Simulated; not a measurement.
Thermal properties of GaSb (zinc blende, F-43m) at 300 K from quasi-harmonic approximation (plane waves, PAW), for several functionals and conditions. The first row is the reference, at zero pressure. The run noted for one of its cells that the k mesh resolves the field response roughly. At zero pressure the gap is small or closed at this level, and a narrow smearing was used; at 5 GPa the crystal was treated as an insulator with fixed occupations. Dynamical quadrupoles are not included, which affects long acoustic waves in this non-centrosymmetric crystal. Spin-orbit coupling is not included.

```csv
run,q mesh / k mesh,V (Å³/atom),α_L (10⁻⁶/K),bulk modulus B_T (GPa),γ,C_P (J/mol/K)
PBEsol,5×5×5 / 10×10×10,28.74,7.1,49.0,0.76,47.9
"PBEsol, coarser phonon mesh (3×3×3)",3×3×3 / 9×9×9,28.72,6.5,49.1,0.69,47.8
LDA,5×5×5 / 10×10×10,27.86,?,?,0.77,47.8
"PBEsol, pressure 5 GPa",5×5×5 / 10×10×10,26.42,2.9,71.4,0.42,47.2
```

**Question.** Some entries are withheld; supply them.

**Answer.** 
- LDA, α_L (10⁻⁶/K): 6.9
- LDA, bulk modulus B_T (GPa): 52.8

No phase change or melting is allowed for: the numbers belong to this structure as given. How far the rough field response moves the values was not measured.

The program is an electronic-structure code.
